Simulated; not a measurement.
Subject: the energy of configuration A over configuration B. The value is E(A) − E(B).

Cell A: a slab of Ta (bcc, Im-3m) cut along (110), 71 atoms, oblique cell of 5.51 × 14.38 Å (78.0 Å²), symmetry P1 within 0.02 Å, 14.3 Å thick under 16 Å of vacuum, in-plane vectors held at the crystal's; planes from bottom to top: Ta10 × 6 | O | Ta10; added, foreign or displaced atoms, below the top plane: O bound directly to Ta atoms of the top two Ta planes; spin state with PBE: run without spin, k-point mesh 7×3×1.
```
Ta70O
1.0
    5.50605     0.00000     0.00000
   -2.50275    14.15769     0.00000
    0.00000     0.00000    30.32492
Ta O
70 1
Direct
  0.37695   0.62575   0.26671
  0.62762   0.77601   0.34042
  0.87706   0.92626   0.41821
  0.12604   0.07654   0.49597
  0.37434   0.22714   0.57485
  0.61137   0.37513   0.65321
  0.87246   0.52090   0.72439
  0.37755   0.82607   0.26669
  0.62695   0.97609   0.34068
  0.87638   0.12616   0.41866
  0.12468   0.27593   0.49685
  0.37572   0.42562   0.57394
  0.65053   0.58570   0.64376
  0.89376   0.72297   0.72531
  0.87664   0.52566   0.26681
  0.12745   0.67589   0.34044
  0.37775   0.82627   0.41805
  0.62659   0.97681   0.49567
  0.87434   0.12649   0.57378
  0.11248   0.27386   0.65268
  0.31179   0.40298   0.73777
  0.37715   0.02611   0.26689
  0.62640   0.17596   0.34103
  0.87611   0.32574   0.41889
  0.12797   0.47547   0.49563
  0.37935   0.62698   0.57099
  0.63291   0.77739   0.65027
  0.87418   0.92230   0.72494
  0.87744   0.72586   0.26667
  0.12733   0.87613   0.34054
  0.37686   0.02638   0.41837
  0.62505   0.17619   0.49636
  0.87359   0.32564   0.57493
  0.12727   0.47366   0.65249
  0.37908   0.62459   0.72351
  0.37647   0.22597   0.26714
  0.62640   0.37579   0.34101
  0.87659   0.52562   0.41825
  0.12987   0.67663   0.49462
  0.38042   0.82703   0.57240
  0.62443   0.97472   0.65053
  0.86408   0.11972   0.72616
  0.87712   0.92623   0.26677
  0.12658   0.07602   0.34087
  0.37587   0.22598   0.41898
  0.62571   0.37537   0.49645
  0.88229   0.52429   0.57172
  0.13948   0.67649   0.64944
  0.38017   0.82428   0.72512
  0.37630   0.42572   0.26699
  0.62697   0.57579   0.34060
  0.87820   0.72615   0.41772
  0.12798   0.87672   0.49560
  0.37533   0.02692   0.57338
  0.61955   0.17428   0.65147
  0.83494   0.31568   0.72809
  0.87656   0.12620   0.26704
  0.12620   0.27589   0.34111
  0.37611   0.42543   0.41848
  0.62930   0.57576   0.49507
  0.88136   0.72605   0.57222
  0.12872   0.87487   0.65042
  0.37023   0.02043   0.72529
  0.87618   0.32585   0.26709
  0.12641   0.47576   0.34082
  0.37806   0.62575   0.41796
  0.62993   0.77681   0.49478
  0.87755   0.92686   0.57303
  0.12164   0.07460   0.65120
  0.35429   0.21559   0.72700
  0.49358   0.49612   0.69351
```

Cell B: a slab of Ta (bcc, Im-3m) cut along (110), 71 atoms, oblique cell of 5.51 × 14.38 Å (78.0 Å²), symmetry P1 within 0.02 Å, 15.0 Å thick under 16 Å of vacuum, in-plane vectors held at the crystal's; planes from bottom to top: Ta10 × 7 | O, its two faces unlike (dipole correction applied); added, foreign or displaced atoms, above the top plane: O bound to 3 Ta at 2.05–2.08 Å; spin state with PBE: run without spin, k-point mesh 7×3×1.
```
Ta70O
1.0
    5.50605     0.00000     0.00000
   -2.50275    14.15769     0.00000
    0.00000     0.00000    31.19019
Ta O
70 1
Direct
  0.37538   0.62548   0.25985
  0.62542   0.77537   0.33177
  0.87560   0.92535   0.40707
  0.12723   0.07535   0.48201
  0.37806   0.22587   0.55668
  0.62522   0.37530   0.63211
  0.86507   0.51776   0.70564
  0.37561   0.82536   0.25983
  0.62569   0.97537   0.33162
  0.87614   0.12546   0.40683
  0.12656   0.27565   0.48183
  0.37550   0.42626   0.55702
  0.62127   0.57529   0.63374
  0.84799   0.71327   0.70722
  0.87538   0.52558   0.25977
  0.12549   0.67543   0.33174
  0.37559   0.82543   0.40717
  0.62669   0.97540   0.48218
  0.87844   0.12533   0.55692
  0.12814   0.27524   0.63175
  0.37046   0.42221   0.70480
  0.37558   0.02526   0.25971
  0.62575   0.17544   0.33144
  0.87583   0.32561   0.40686
  0.12597   0.47614   0.48211
  0.37409   0.62635   0.55798
  0.62197   0.77437   0.63426
  0.88407   0.92296   0.70724
  0.87545   0.72548   0.25985
  0.12551   0.87535   0.33171
  0.37575   0.02535   0.40697
  0.62713   0.17550   0.48178
  0.87650   0.32552   0.55706
  0.12397   0.47477   0.63264
  0.35249   0.61906   0.70528
  0.37596   0.22534   0.25965
  0.62572   0.37551   0.33148
  0.87560   0.52571   0.40710
  0.12491   0.67595   0.48266
  0.37629   0.82570   0.55813
  0.62722   0.97524   0.63289
  0.88582   0.12741   0.70500
  0.87545   0.92523   0.25979
  0.12585   0.07538   0.33148
  0.37605   0.22557   0.40681
  0.62640   0.37601   0.48190
  0.87513   0.52597   0.55756
  0.11783   0.67485   0.63395
  0.35395   0.82364   0.70704
  0.37562   0.42547   0.25972
  0.62552   0.57547   0.33165
  0.87575   0.72553   0.40728
  0.12579   0.87548   0.48249
  0.37790   0.02563   0.55710
  0.62902   0.17496   0.63224
  0.87672   0.32323   0.70420
  0.87583   0.12531   0.25968
  0.12575   0.27548   0.33142
  0.37575   0.42567   0.40695
  0.62529   0.57604   0.48244
  0.87411   0.72579   0.55820
  0.12533   0.87523   0.63316
  0.39565   0.03128   0.70322
  0.87565   0.32555   0.25966
  0.12551   0.47549   0.33157
  0.37587   0.62563   0.40720
  0.62510   0.77566   0.48266
  0.87578   0.92534   0.55771
  0.12898   0.07527   0.63279
  0.37860   0.22628   0.70432
  0.03900   0.82715   0.74173
```

All numbers come from an electronic-structure code, plane waves with PAW, the program's default PAW set, cutoff 420 eV, 500 eV for r2SCAN. The structures are at rest with PBE, within the held lattices; other levels are single points on them. Neutral cells; Fermi-Dirac smearing of at most 0.10 eV in the solids, energies taken to zero width. The lattices are those relaxed with PBE, so at other levels the solids can be strained, which adds to the spread. Both cells are relaxed on a coarser mesh (5×2×1), B from a start prepared with the learned potential CHGNet, till forces fall under 0.03 eV/Å. A dispersion term (D3(BJ), or D4 for r2SCAN) was computed beside these levels and is taken off wherever the name lacks it. The PAW files were made for PBE and serve at the other functionals too. Space groups of crystals are read within 0.01 Å. Nuclei at rest; no vibrational terms. No structure search was made; lower ones may exist. Spin-orbit coupling is left out. Values are for these cell sizes.

Give the value at the level r2SCAN.

1.87 eV for A less B, so B lies lower.

List the value at the remaining levels and say how far they part.


| Method | value (eV) | less r2SCAN |
|---|---|---|
| PBE | 1.97 | 0.10 |

The levels shown span 0.10 eV, from r2SCAN (1.87) to PBE (1.97).
